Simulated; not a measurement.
# Ge: response to strain

Base system: Ge in the diamond structure (space group Fd-3m, No. 227; a = 5.7617 Å). Axes: x, y, z lie along the cube axes.

Strains are applied to the cell and any free atomic positions relax; under biaxial strain the out-of-plane vector relaxes too.

Computed with PBE, PAW, 420 eV (no SOC).

Candidates:
(a) biaxial strain +1.50 %, plane normal [001], relaxed out of plane
(b) biaxial strain +2.50 %, plane normal [001], relaxed out of plane
(c) biaxial strain −0.50 %, plane normal [001], relaxed out of plane

Notes on the quantities. energy relative to the base: free energy F.

Q: Order them by energy relative to the base, highest first.

A: (b) biaxial strain +2.50 %, plane normal [001], relaxed out of plane (+9.9 meV/atom), (a) biaxial strain +1.50 %, plane normal [001], relaxed out of plane (+3.7 meV/atom), (c) biaxial strain −0.50 %, plane normal [001], relaxed out of plane (+0.4 meV/atom)

No phonon test of stability was made.
